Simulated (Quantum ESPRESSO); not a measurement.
Quantum ESPRESSO 7.5, DFT, PBE, plane waves, PseudoDojo 0.5 standard norm-conserving PBE (local tails restored to the Coulomb form): Al(100) slab of 11 layers, 1x1, atoms displaced (Al11), unrelaxed, 11 atoms. Basis and mesh were picked for this test and aren't claimed converged.

```yaml
cell: 2.86, 2.86, 44.25 Å; 90, 90, 90°
distance_to_the_nearest_atom: 2.73 to 2.83 Å
task: scf
k mesh: 5×5×1
ecutwfc: 40 Ry
ecutrho: 160 Ry
occupations: smearing
smearing: mv
degauss: 0.02 Ry
conv_thr: 1.1e-08 Ry
tprnfor: true
tstress: false
k-point pools (-nk): 8
diagonalization: david (default)
k-points computed: 13
bands: 21
electrons: 33
G-vectors of the density: 83773
FFT grid: 24×24×360
```

One run each.

All on 8 ranks. Base settings, kept where nothing else is said: mixing_mode = plain (default), mixing_beta = 0.7 (default), mixing_ndim = 8 (default). The settings tried:
- mixing_mode = TF, mixing_beta = 1
- mixing_mode = local-TF, mixing_beta = 0.2
- mixing_ndim = 4
- mixing_mode = local-TF
- mixing_mode = TF, mixing_beta = 0.2
- mixing_ndim = 2
- mixing_beta = 0.1
- mixing_mode = TF, mixing_beta = 0.4
- mixing_beta = 0.2
- mixing_mode = local-TF, mixing_beta = 0.1
- the base settings
- mixing_mode = TF
- mixing_beta = 0.4
- mixing_mode = local-TF, mixing_beta = 0.4
- mixing_mode = TF, mixing_beta = 0.1
- mixing_beta = 1

Question: Which settings need the fewest SCF iterations, which the most, and do any fail to converge?

Answer: Fewest SCF iterations: mixing_mode = local-TF (21). Most among those that reach the base run's result: mixing_mode = TF, mixing_beta = 0.1 (100). No count from: mixing_ndim = 2 (unfinished when stopped at the time that we allowed, after 71 SCF iterations). No convergence: mixing_ndim = 4 (not converged after the 100 iterations allowed).

| setting | SCF iterations | end |
|---|---|---|
| mixing_mode = local-TF | 21 | converged |
| mixing_beta = 0.2 | 25 | converged |
| mixing_beta = 0.4 | 25 | converged |
| mixing_mode = TF, mixing_beta = 1 | 26 | converged |
| mixing_mode = local-TF, mixing_beta = 0.4 | 29 | converged |
| mixing_mode = local-TF, mixing_beta = 0.2 | 30 | converged |
| mixing_beta = 0.1 | 31 | converged |
| mixing_mode = TF | 32 | converged |
| the base settings | 33 | converged |
| mixing_mode = local-TF, mixing_beta = 0.1 | 34 | converged |
| mixing_mode = TF, mixing_beta = 0.4 | 36 | converged |
| mixing_beta = 1 | 41 | converged |
| mixing_mode = TF, mixing_beta = 0.2 | 57 | converged |
| mixing_mode = TF, mixing_beta = 0.1 | 100 | converged |
| mixing_ndim = 4 | 100 | not converged |

1 planned setting was not run, for want of time.
